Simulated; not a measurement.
Start from Fe₃C (space group P6_322, No. 182; a = 4.572 Å, c = 4.249 Å; ferromagnetic; a cell from a computed database, its experimental status unchecked). Axes: x lies along a and z along c of the hexagonal cell.

The values are results of PBEsol, no spin-orbit coupling, not measurements.

For the base:

Largest site moment: 1.71 μB
Band gap: zero
Pressure: 0.0 GPa

Perturbation: tensor shear ε_xz = +0.76 % (engineering shear γ = 0.0152); the atoms relax in the strained cell.

Problem. What does the calculation give for the energy relative to the base, largest site moment, band gap and pressure after the change?

Solution. The energy goes up by 0.9 meV/atom; the largest site moment stays essentially unchanged (1.71 μB against 1.74 μB); the band gap stays zero; the pressure (mean of the normal stresses, compression positive) is still 0.0 GPa.

The magnetic state is the one reached from the starting moments; the real material's order can differ, and small cells can't hold many antiferromagnetic ones. Without a gap, meshes like the base's 12×12×11 leave anisotropic stresses uncertain by several tenths of a GPa, and small strain energies with them. Stability against distortions was not tested.
